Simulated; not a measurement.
**Cl on the 1x1 (0001) surface of hexagonal WC (cut with top plane W), one in a 2x2 cell, started at the site 'over C at depth 1.4 Å'**

Computed with r2SCAN, at the PBE geometry (plane waves to 500 eV, PAW).

Slab: 29 atoms, 8.4 Å thick at the start under the adsorbate (thin: gaps and levels are the slab's own); k 6x6x1, smearing 0.1 eV, dipole-corrected; single point; on the structure that PBE left under its start's symmetry; no spin, no spin-orbit, no U, no dispersion correction. At the end it is bonded to 3 W. In PBE it is, or lies within 0.03 eV of, the lowest of the starts that converged; the order may differ at this level.

| Property | Value |
|---|---|
| adsorption energy against ½ Cl2(g) at the same level | -3.20 eV |
| work function of the top face | 4.08 eV |
| change of the work function | -0.99 eV |
| change of the step from the bottom to the top vacuum level, against the clean slab | -0.97 eV |
| height of the binding atom over the mean of the host atoms within 0.3 Å of the top one | 1.796 Å |
| nearest host atoms of the binding atom | W at 2.50 Å, W at 2.50 Å, W at 2.50 Å |
| cost | around 5 core-minutes (rough) |

A negative adsorption energy means that the adsorbate is more stable on the surface than in its reference.
